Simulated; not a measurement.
Results of r²SCAN+rVV10 (plane waves, PAW) for TeO2 (P2₁2₁2₁, No. 19, 12 atoms in the cell; start mp-561224).

Numerical settings: plane-wave cutoff 560 eV, 8×8×6 k mesh (along the axes of the cell as run), Fermi–Dirac smearing 0.01 eV, scalar-relativistic PAW data made under PBE.

Cell (relaxed at this level):

Space group P2₁2₁2₁ (No. 19); a = 4.6739 Å, b = 4.8866 Å, c = 7.6387 Å, α = β = γ = 90.00°

| atom | site | symmetry | x | y | z |
|---|---|---|---|---|---|
| Te | 4a | 1 | 0.2735 | 0.0252 | 0.1233 |
| O | 4a | 1 | 0.0280 | 0.3746 | 0.0575 |
| O | 4a | 1 | 0.3993 | 0.2427 | 0.3122 |

Problem. What does this level give for the band gap and direct gap at Γ?

Solution. 
band gap: 3.46 eV (on the SCF k mesh)
direct gap at Γ: 4.04 eV

Note: the relaxation could not lower the start's symmetry, so the cell can be a saddle point above a distorted one.

Spin–orbit coupling is not included.

The computed numbers hold no vibrational or temperature effects.

A start named mp-… is a Materials Project structure, which need not be a measured phase.

The program is a code for electronic structure.
